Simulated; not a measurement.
A relaxation of cell and atoms of TaN (Fm-3m, 2 atoms in the cell) with the program.

Computed with PBE, PAW files (plane waves).

```yaml
crystal:
  lattice:
    - [0.00000, 2.16356, 2.16356]
    - [2.16356, 0.00000, 2.16356]
    - [2.16356, 2.16356, 0.00000]
  atoms:
    - { symbol: Ta, position: [0.50000, 0.50000, 0.50000] }
    - { symbol: N, position: [0.00000, 0.00000, 0.00000] }
```

Reference input (self-consistent single point, DFT, PBE, plane waves, PAW files): basis.ecutwfc = 420 eV; kpoints.mp_grid.grid = 9 9 9; hamiltonian.xc = pbe; hamiltonian.pseudopotentials = {kind: paw} (an earlier, softer set of the program's PAW files); scf.occupations.method = methfessel_paxton; scf.occupations.width = 0.136 eV. This run's input differs from it in these lines:

Input:
```diff
@@ -9,3 +9,3 @@
 basis:
-  ecutwfc: 420.0
+  ecutwfc: 250.0
 kpoints:
@@ -17,2 +17,4 @@
   occupations: { method: methfessel_paxton, width: 0.136 }
+relax:
+  cell: {}
 output:
```

Log, with long lists cut:

```
   [... SCF lines of the steps left out ...]
relax step   1: F+E_penalty+E_count = -10317.73043548 eV  Δ(F+E_penalty+E_count) = +0.000e0 eV  max|allowed force component| = 1.795e-29 eV/Å  Δτ_max = 0.0000 Å  P = +18.385 GPa  Ω = 20.255 Å³  (6 SCF iters, dr2 threshold 1.00e-7 eV, accepted)
relax step   2: F+E_penalty+E_count = -10317.39826968 eV  Δ(F+E_penalty+E_count) = +3.322e-1 eV  max|allowed force component| = 1.203e-29 eV/Å  Δτ_max = 0.0000 Å  P = -18.082 GPa  Ω = 21.574 Å³  energy of the carried Pulay correction = -3.281e-1 eV  [...]
   [... lines left out ...]
relax step  12: F+E_penalty+E_count = -10317.78669158 eV  Δ(F+E_penalty+E_count) = +4.682e-3 eV  max|allowed force component| = 9.039e-30 eV/Å  Δτ_max = 0.0000 Å  P = -0.000 GPa  Ω = 21.286 Å³  energy of the carried Pulay correction = -4.701e-3 eV  [...]
relax step  13: F+E_penalty+E_count = -10317.78669158 eV  Δ(F+E_penalty+E_count) = -4.338e-9 eV  max|allowed force component| = 1.101e-29 eV/Å  Δτ_max = 0.0000 Å  P = +0.038 GPa  Ω = 21.286 Å³  stress off target by 3.84e-2 GPa  SCF on the basis [...]
basis re-selected at this cell: Δ(F+E_penalty+E_count) = -4.338e-9 eV, ΔP = +0.039 GPa vs the last step
the relaxation is at rest under the 48 symmetry operations that the run kept from its start: a minimum is not shown …
Stability not checked (fill_not_monotonic)
Free energy (F): -10317.786692 eV
Internal energy: -10317.786599 eV  (E = F + TS)
   [... lines left out ...]
Fermi energy:    21.482092 eV
   [... lines left out ...]
to start a new deck from the relaxed geometry:
  cell:  # Å, volume = 21.2862 Å³
    - [-4.972764643224633e-33, 2.199661589156868, 2.199661589156868]
    - [2.199661589156868, -1.2021893391407098e-33, 2.199661589156868]
    - [2.199661589156868, 2.199661589156868, -3.923436465329605e-33]
  atoms:
    - { symbol: Ta, position: [0.5, 0.5, 0.5] }
    - { symbol: N, position: [2.3971817119191074e-46, -2.5442383736661237e-46, -2.874193464180935e-46] }
```

The run converged. 

Summary of the result:
| Property | Value |
|---|---|
| Free energy E − TS (on the zero of these files) | -10317.7867 eV |
| Fermi level (on the code's own zero) | 21.48 eV |
| Pressure | 0.04 GPa |
| Final cell | a = b = c = 3.1108 Å, α = β = γ = 60.00° |
| Final volume per atom | 10.64 Å³ |
| Relaxation steps | 13 |

The starting cell comes from a database of computed structures (which also holds hypothetical and non-ambient phases and stackings), without a prior relaxation at this level. Its lattice was rescaled by a random factor within 2.5 % of one. Spin polarisation is off. The relaxation keeps the symmetry of its start, so its end need not be a minimum. The program's pressure includes its estimate of the finite-basis (Pulay) stress. Without the estimate this run gives -40.54 GPa. The cutoff lies below the one recommended for these files.
